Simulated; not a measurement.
System: Li vacancy in Li2S (Fm-3m) (charge state -1). All values below come from PBE, PAW (plane waves to 420 eV).

Cell of 96 host sites held at the relaxed PBE lattice; the Γ point alone; Fermi-Dirac width 0.01 eV, spin-restricted; finite-size errors left in. No zero-point or tunnelling terms. The charge state is imposed; whether it is stable for some Fermi level was not computed. Forms of the defect that were not tried may lie lower.

The step: a nearby Li atom hops onto the vacant site; the atom moves 2.47 Å along (0.00, 0.00, -0.43) of the unit cell; the moving atom starts with neighbours 4 Li at 2.86, Li at 3.04; 2 S at 2.42, 2 S at 2.58 Å and ends with 4 Li at 2.86, Li at 3.04; 2 S at 2.42, 2 S at 2.58 Å. On the band's own sampling the forward barrier is 0.30 eV. Harmonic modes of the moving Li atom alone, all others held, come from finite differences of 0.015 Å. The saddle point's order was not checked, and it lies on a symmetry element of the cell, where a band can be held.

Q: Which three frequencies does the atom have at the start and at the saddle point?

A: start 8.0, 8.7, 11.8 THz; saddle point 4.1i, 4.6 and 17.7 THz.

Q: What attempt frequency and zero-point change of the barrier follow from these modes alone, and what classical rate at 300 K?

A: ν = (8.0 × 8.7 × 11.8) / (4.6 × 17.7) ≈ 10 THz. The zero-point energy changes the barrier by h/2 × (22.3 − 28.5) THz = -0.013 eV. The classical rate is ν exp(−0.30/0.0259) ≈ 9e7 s⁻¹. One atom's modes give a rough prefactor, not that of the whole cell.
